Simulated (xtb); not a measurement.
xtb 6.7.1, GFN2-xTB: Cr(NH)(NtBu)(Me)2 (CC(C)(C)[N]=[Cr]([CH3])([CH3])=[NH]), 25 atoms. The geometry is a generated start, not checked to be a minimum at this level.

```
Item                                                                                                            Value
------------------------  -------------------------------------------------------------------------------------------
method                                                                                                       GFN2-xTB
--acc                                                                                                     1 (default)
--etemp (K)                                                                                             300 (default)
detailed input (--input)  none: ANC optimiser, Lindh (1995) Hessian, microcycle=20, maxdispl=1.0, hlow=0.01 (default)
basis functions                                                                                                    58
valence electrons                                                                                                  56
```

```xyz
25

Cr     0.7950     1.1502    -0.7614
N      2.0030     0.7126    -1.7841
H      2.6619     0.1608    -2.3259
N     -0.0937     0.0613     0.0850
C     -0.5514    -1.1725     0.5575
C     -0.0030    -2.2833    -0.3610
C     -0.0412    -1.3928     1.9947
C     -2.0911    -1.1984     0.5414
H     -0.3266    -3.2616    -0.0130
H     -0.3585    -2.1220    -1.3772
H      1.0857    -2.2379    -0.3665
H     -0.3712    -2.3591     2.3687
H      1.0461    -1.3533     2.0013
H     -0.4215    -0.6102     2.6472
H     -2.4558    -2.1575     0.9008
H     -2.4821    -0.4081     1.1783
H     -2.4478    -1.0355    -0.4730
C     -0.5970     2.1607    -1.9231
H     -0.1333     3.0899    -2.2872
H     -1.4785     2.4393    -1.3285
H     -0.9694     1.6326    -2.8049
C      1.6842     2.3476     0.6838
H      2.6195     1.9763     1.1095
H      1.0113     2.5461     1.5281
H      1.9154     3.3147     0.2094
```

Charge 0 and multiplicity 1 are set for this test and not shown to be the ground state.

The structure is relaxed from this start with --opt LEVEL for the levels crude, sloppy, loose, lax, normal, tight, vtight, extreme, once each. Up to the end of the extreme run atoms move by at most 0.39 Å along an axis.

**Question.** Choose the cheapest level whose final energy lies within 5 meV of that of extreme.

**Answer.** normal: 15 cycles against 43, ending 0.55 meV above.

| level | cycles | energy above the extreme run (meV) | gradient norm (eV/Å) |
|---|---|---|---|
| crude | 1 | 7.6 | 0.094 |
| sloppy | 1 | 7.6 | 0.094 |
| loose | 1 | 7.6 | 0.094 |
| lax | 1 | 7.6 | 0.094 |
| normal | 15 | 0.55 | 0.051 |
| tight | 20 | 0.17 | 0.011 |
| vtight | 42 | under 0.01 | 0.0017 |
| extreme | 43 | — | 0.0014 |
